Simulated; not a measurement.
Consider a (110) superlattice of 7 layers of GaSb and 7 of InSb (both in the zinc blende type), in-plane lattice that of GaSb; the cell holds Ga7Sb14In7; the substrate's cell, relaxed on its own mesh, departs from cubic by 0.3 %.

The numbers are results of PBE (plane waves to 420 eV, PAW), not measurements. No spin–orbit coupling; with elements this heavy it can move edges by tenths of an eV. Its k-point mesh 7×5×1, Fermi–Dirac width 0.01 eV.

**Question.** Predict its period and gap.

**Answer.** 
```
Item                                                                                                   Value
-----------------------------------------------------------------------  -----------------------------------
period                                                                                               32.68 Å
in-plane lattice vector                                                                              4.400 Å
strain of bulk InSb held on this lattice, in plane and along the normal      -6.24 and -6.56 %, then +5.94 %
PBE gap of the superlattice over the mesh and listed points off it       closed, bands overlapping by 0.2 eV
```
